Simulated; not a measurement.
## PBE against r2SCAN: hypothetical zinc blende CrO

Start from CrO in the zinc blende structure (space group F-43m, No. 216; a = 4.5109 Å; ferromagnetic; a hypothetical phase, not in the database extracts checked).

(Cell as relaxed with PBE.)

Levels (PAW): PBE (420 eV, no SOC); r2SCAN (500 eV, spin-orbit coupling left out).

Each level relaxes its own structure.

| quantity | PBE | r2SCAN |
|---|---|---|
| volume per atom | 11.47 Å³ | ? |
| lattice parameter a | 4.511 Å | ? |
| band gap | zero | ? |
| magnetic state | ferromagnetic | ? |
| largest site moment | 2.01 μB | ? |

Question: What does r2SCAN give?

Answer: 
- volume per atom, r2SCAN: 12.85 Å³
- lattice parameter a, r2SCAN: 4.685 Å
- band gap, r2SCAN: zero
- magnetic state, r2SCAN: ferromagnetic
- largest site moment, r2SCAN: 3.07 μB

PBE's volume per atom lies 1.38 Å³ below r2SCAN's (10.7 %); PBE's lattice parameter a lies 0.174 Å below r2SCAN's (3.7 %); PBE's largest site moment lies 1.06 μB below r2SCAN's; the two agree on the band gap and magnetic state. Neither level is exact; r2SCAN is the comparison here, not a measurement. The two runs ended in different ferromagnetic states: 2.54 μB per cell and metallic in both spin channels with PBE, 4.00 μB per cell and half-metallic with r2SCAN. The volumes therefore compare a lower-moment with a higher-moment state, not the same state at two levels. Whether either level has another ferromagnetic solution lower in energy was not tested.

Whether these cells are dynamically stable was not tested. No Hubbard U is applied and the magnetic state is the run's own (CrO ferromagnetic); other magnetic orders, which need larger cells, were not tried and can change the gap.
